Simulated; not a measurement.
## Na interstitial in zinc-blende CdTe

These are PBE, PAW (plane waves to 420 eV) values and carry that method's errors. A supercell of 64 sites (2×2×2 repeats of a cell of 8 atoms) was used; the energies come from a 2×2×2 shifted sampling of its zone. Site at the start: void with 4Te nearest. These values are not converged in cell size to better than tenths of an eV. Levels are measured in PBE's own, too narrow, gap. Spin–orbit coupling is left out, which matters for these heavy elements. Each state is the lowest found from its start.

Formation energies E_f are those of the neutral cell. Chemical conditions: Cd-rich (Δμ(Na) = -0.95 eV, bounded by Na2Te (Fm-3m); only phases computed here count, gases as isolated molecules at 0 K); Te-rich (Δμ(Na) = -1.41 eV, bounded by Na2Te (Fm-3m); only phases computed here count, gases as isolated molecules at 0 K). Reference phases: Na: bcc Na.

The name describes the start; the neighbours show where the atoms ended.

```tsv
charge	moment (μB)	largest move off a lattice site (Å)	neighbours of the last Na atom of the defect at the end (Å)	E_f, Cd-rich (eV)	E_f, Te-rich (eV)
+1	not spin-polarised	0.13	Te 2.94, Te 2.95, Te 2.95, Te 2.95	–	–
0†	quenched	0.14	Te 2.95, Te 2.95, Te 2.95, Te 2.96	1.08	1.55
```

† Not settled in this cell, so no level is given: charge 0: a level filled in part.

Starting moments that weren't kept: charge 0 began with 1 μB and ended with 0.0.

No other site or start that was run ended lower by more than 0.1 eV.
